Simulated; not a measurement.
zincblende CdSe (F-43m) under uniaxial stress along [110]

Cell and atoms are relaxed with PBEsol to each stress (compression positive); bands by PBEsol with spin-orbit coupling (plane waves, PAW). Strains are changes of length against the unloaded cell.

```cif
data_CdSe
_chemical_formula_sum 'Cd1 Se1'
_space_group_name_H-M_alt 'P 1'
_space_group_IT_number 1
_cell_length_a 4.30024
_cell_length_b 4.30024
_cell_length_c 4.30024
_cell_angle_alpha 60.000
_cell_angle_beta 60.000
_cell_angle_gamma 60.000
loop_
_space_group_symop_operation_xyz
  'x, y, z'
loop_
_atom_site_label
_atom_site_type_symbol
_atom_site_fract_x
_atom_site_fract_y
_atom_site_fract_z
_atom_site_occupancy
Cd1 Cd 0.00000 0.00000 0.00000 1
Se1 Se 0.75000 0.75000 0.75000 1
```

```
stress (GPa)  strain [110] (%)  strain [1−10] (%)  strain [00−1] (%)  gap (eV)
------------  ----------------  -----------------  -----------------  --------
-2.00                     4.82               0.24              -3.80     0.264
-1.00                     2.32               0.07              -1.75     0.309
0                            0                  0                  0     0.364
1.00                     -2.22              -0.01               1.59     0.322
2.00                     -4.35               0.01               3.04     0.253
```

[110] is the direction of the load.

### Question
From the two loads next to zero, find the Young modulus and the ratio of transverse to axial strain, taking [1−10].

### Answer
Between -1.00 and 1.00 GPa the strain along [110] changes by -4.54 % and that along [1−10] by -0.08 %. The modulus is 2.00/0.0454 = 44 GPa and the ratio of the strains 0.02, so Poisson's ratio, which is minus this, is -0.02 (PBEsol, atoms relaxed).

### Question
How fast does the gap move on either side of zero load?

### Answer
Under tension, (0.309 − 0.364) eV over -1.00 GPa = 55 meV/GPa, or about -2.4 eV per unit strain; under compression, (0.322 − 0.364) eV over 1.00 GPa = -42 meV/GPa, or about 1.9 eV per unit strain. The two slopes part by 97 meV/GPa; gaps are resolved to about 0.01 eV, which allows 20 meV/GPa, so they differ, even in sign: the gap has a turning point near zero load.

Third decimals of gaps are kept for the arithmetic. Every relaxation keeps the zincblende phase (space group Imm2 under this load), so a transition, a distortion that breaks the symmetry or fracture can't show.
